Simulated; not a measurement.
Band offset of CdSe/MgTe (10-10) on CdSe by the potential line-up, from a (10-10) superlattice of 4 layers of CdSe and 4 of MgTe (both in the wurtzite type), in-plane lattice that of CdSe; the cell holds Cd8Se8Mg8Te8 (MgTe held in this type, which need not be the stable form). The bulk edges of MgTe are likewise for MgTe strained in the plane to CdSe and relaxed along the normal, not for free MgTe. Offsets are the edge of MgTe less that of CdSe.

All geometries and values are from PBE without spin–orbit coupling (plane waves to 420 eV, PAW). The superlattice's k-point mesh is 6×4×1, Fermi–Dirac width 0.01 eV.

```
quantity (eV)                                       CdSe   MgTe
-------------------------------------------------  -----  -----
valence edge over the bulk's mean potential (PBE)  0.344  0.026
conduction edge over the same (PBE)                0.887  2.365
```

In the superlattice the mean electrostatic potential energy in MgTe lies +0.489 eV against that in CdSe (PBE).

Problem. Work out the offsets and the type of alignment.

Solution. Valence: 0.026 − (0.344) + (+0.489) = +0.171 eV. Conduction: 2.365 − (0.887) + (+0.489) = +1.967 eV. The junction is type II (staggered).
